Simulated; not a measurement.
Worked example: zone-centre phonon calculation of InP (F-43m, 2 atoms in the cell).

Method: LDA (PW92), default PAW files made with PBE (plane waves).

```
InP
1.0
    0.00000     2.92619     2.92619
    2.92619     0.00000     2.92619
    2.92619     2.92619     0.00000
In P
1 1
Direct
  0.00000   0.00000   0.00000
  0.25000   0.25000   0.25000
```

Reference input (self-consistent single point, DFT, LDA (PW92), plane waves, default PAW files made with PBE): basis.ecutwfc = 30.9 Ry; kpoints.mp_grid.grid = 7 7 7; hamiltonian.xc = lda; hamiltonian.pseudopotentials = {kind: paw} (the program's default PAW files); scf.occupations.method = fermi_dirac; scf.occupations.width = 0.0015 Ry. This run's input differs from it in these lines:

Input:
```diff
@@ -16,7 +16,8 @@
 scf:
-  occupations: { method: fermi_dirac, width: 0.0015 Ry }
-output:
-  forces: true
-  eigenvalues: true
-  stress: true
+  occupations: { method: fixed }
+  convergence: { dr2_threshold: 1.0e-11 eV }
+phonons:
+  method: dfpt
+  dielectric: true
+  rigid_motions: translations
```

Output (repeated stretches shortened):

```
SCF iter   1: F=—  HF=-6183.557587 eV  |F-HF|=—  |Δ(HF+E_count)|=         —  Δρ=8.10e-3  dr2=3.44e-2  ethr=1.77e-3  ⟨swp⟩=5.3  Hψ=4394  notcnv=0  defer=118
all-band conjugate gradients solve this SCF's bands
preconditioner: auto → none
SCF iter   2: F=—  HF=-6183.545794 eV  |F-HF|=—  |Δ(HF+E_count)|=   1.18e-2  Δρ=2.69e-3  dr2=2.05e-3  ethr=1.91e-4  ⟨swp⟩=3.0  Hψ=1750  notcnv=0  defer=124
SCF iter   3: F=—  HF=-6183.545284 eV  |F-HF|=—  |Δ(HF+E_count)|=   5.10e-4  Δρ=8.34e-4  dr2=3.59e-4  ethr=1.14e-5  ⟨swp⟩=2.8  Hψ=1649  notcnv=0  defer=122
   [... lines left out ...]
SCF iter   5: F=—  HF=-6183.545191 eV  |F-HF|=—  |Δ(HF+E_count)|=   4.47e-6  Δρ=2.09e-5  dr2=2.08e-7  ethr=1.30e-7  ⟨swp⟩=2.3  Hψ=1114  notcnv=0  defer=101
SCF iter   6: F=—  HF=-6183.545191 eV  |F-HF|=—  |Δ(HF+E_count)|=   3.95e-7  Δρ=2.78e-6  dr2=3.14e-9  ethr=1.16e-9  ⟨swp⟩=2.9  Hψ=1401  notcnv=0  defer=97
SCF iter   7: F=—  HF=-6183.545191 eV  |F-HF|=—  |Δ(HF+E_count)|=  7.66e-10  Δρ=3.84e-7  dr2=5.20e-11  ethr=1.75e-11  ⟨swp⟩=2.1  Hψ=1390  notcnv=0  defer=98
SCF iter   8: F=-6183.545191 eV  HF=-6183.545191 eV  |F-HF|=2.73e-12  |Δ(HF+E_count)|=  1.91e-11  Δρ=6.89e-8  dr2=2.76e-12  ethr=1.00e-12  ⟨swp⟩=11.0  Hψ=5850  notcnv=0
SCF 1 converged in 8 iterations: F = -6183.545191 eV  dr2 = 2.76e-12
DFPT response loops at Γ: preconditioner auto → none (the input reference at scf.mixing.eps_inf says where Resta's filter doesn't serve); β = 0.50 …
── the response to a field inside a basis, on 10×10×10 k-points: an SCF that follows is theirs, and a resumed run solves both again ──
Crystal: 2 atoms, lattice volume = 50.112 Å³
Bands: 10, of which v1, the nominal top of the filled ones, is band 9 counted from 1 (8 counted from 0)
k-points: 110
Initial density: handed on by an earlier stage of this run
Initial wavefunctions: pseudopotential atomic-orbital guess (no wavefunctions were taken with the density)
Eigensolver: Dense (110 Hₖ)
   [... lines left out ...]
WARN: field response: ε∞ stands inside a basis, on 10×10×10 points …
Free energy (F): -6183.545191 eV
Fermi energy:    6.801140 eV
   [... lines left out ...]
        331.78      1             5.8334
  optical modes at Γ + LO–TO along q̂ = [0.0000, 1.0000, 0.0000]:
      ω (cm⁻¹)  modes    IR ((D/Å)²/amu)
        298.68      2            11.6668
        331.78      1             5.8334
  optical modes at Γ + LO–TO along q̂ = [0.0000, 0.0000, 1.0000]:
      ω (cm⁻¹)  modes    IR ((D/Å)²/amu)
        298.68      2            11.6668
        331.78      1             5.8334
```

The run's two SCFs, the second for the field response, took 15 iterations in all.

Summary of the result:
* **Free energy E − TS (on the zero of these files)**: -6183.5452 eV
* **Top of the valence band (on the code's own zero)**: 6.80 eV
* **Gap on the k-point mesh**: 0.50 eV
* **Zone-centre frequencies (cm⁻¹; negative means imaginary)**: 0, 0, 0, 299, 299, 299
* **ε∞ on the field response's 10×10×10 k-points, which may be far from converged in small-gap cells (xx, yy, zz)**: 11.9, 11.9, 11.9
* **Born charges, also from the 10×10×10 k-points (mean of the diagonal, e)**: In 2.48, P -2.48

The starting cell has typed, rounded lattice constants, without a prior relaxation at this level. Its lattice was rescaled by up to half a per cent. The frequencies listed for the zone centre hold no LO-TO term.

Cost on one core of a shared machine: roughly 40 s.
